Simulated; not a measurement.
Functionals compared on the (100) surface of rock-salt TiN, Mg on all Ti sites of the top plane (bottom of the slab: a bare face, its two planes held), in the program (plane waves, PAW). The structure was relaxed with PBE; the other rows are single points on it. Cutoff 420 eV (500 eV for r2SCAN).

Slab: 12 atoms, 10.5 Å thick at the start with caps and adatoms (thin: gaps and levels are the slab's own); k 12x12x1, smearing 0.1 eV, dipole-corrected; 4 atoms held, the rest relaxed; start symmetry kept, larger cells not searched; no spin, no spin-orbit, no U. In PBE it is, or lies within 0.01 eV a 1x1 cell of, the lowest of the 2 structures of its composition computed so far; subsurface sites and larger cells were not tried. These notes are the PBE run's.

```json
[
 {"functional": "PBE", "work function of the top face (eV)": "2.65", "rough cost of the single point": "–"},
 {"functional": "RPBE", "work function of the top face (eV)": "2.46", "rough cost of the single point": "around 26 core-seconds (rough)"},
 {"functional": "r2SCAN", "work function of the top face (eV)": "…", "rough cost of the single point": "about 60 core-seconds (a rough figure)"}
]
```

Complete the blanks.


- r2SCAN, work function of the top face (eV): 2.57

The program is a quantum-chemistry and plane-wave code.
